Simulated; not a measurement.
Starting structure for Li on the 1x1 (110) surface of bcc Ta, one in a 2x2 cell, started at the site 'bridge Ta-Ta (span 2.9 Å)'.

```xyz
17
Lattice="5.7487 0.0000 0.0000 -1.9162 5.4200 0.0000 0.0000 0.0000 26.5000" Properties=species:S:1:pos:R:3 pbc="T T T"
Ta     0.9581     1.3550     9.8356
Ta     0.0000     4.0650     9.8356
Ta     3.8325     1.3550     9.8356
Ta     2.8744     4.0650     9.8356
Ta     0.0000     0.0000    12.0695
Ta    -0.9581     2.7100    12.0695
Ta     2.8744     0.0000    12.0695
Ta     1.9162     2.7100    12.0695
Ta     0.9581     1.3550    14.4305
Ta     0.0000     4.0650    14.4305
Ta     3.8325     1.3550    14.4305
Ta     2.8744     4.0650    14.4305
Ta     0.0000     0.0000    16.6644
Ta    -0.9581     2.7100    16.6644
Ta     2.8744     0.0000    16.6644
Ta     1.9162     2.7100    16.6644
Li    -0.4791     1.3550    19.3644
```

Calculation: PBE (plane waves to 420 eV, PAW).

Set-up: 17 atoms, 6.8 Å thick at the start under the adsorbate (thin: gaps and levels are the slab's own); mesh 5x5x1; 0.1 eV smearing; dipole correction on; 8 atoms held, the rest relaxed; held to the start's symmetry, so lower structures may exist; no spin, no spin-orbit, no U, no dispersion correction. Held atoms (counted from 1): 1, 2, 3, 4, 5, 6, 7, 8.

Problem. Which atoms move most when this structure relaxes, how far, and what energy is gained?

Solution. the energy falls by 0.094 eV. At the end it is bonded to 2 Ta. In PBE this state lies 0.06 eV over the lowest of the starts that converged ('bridge Ta-Ta (span 3.3 Å)'). Moves over a fifth of the largest (Å, atoms counted from 1):

| atom | Δx | Δy | Δz |
|---|---|---|---|
| Li17 | 0.00 | 0.00 | -0.21 |
| Ta15 | 0.02 | 0.00 | 0.07 |
| Ta16 | -0.02 | 0.00 | 0.07 |

Path of the relaxation:

```
step  E − E_final (eV)  largest force component (eV/Å)
----  ----------------  ------------------------------
1                0.094                           0.510
2                0.056                           0.494
3                0.001                           0.036
4                0.000                           0.011
```
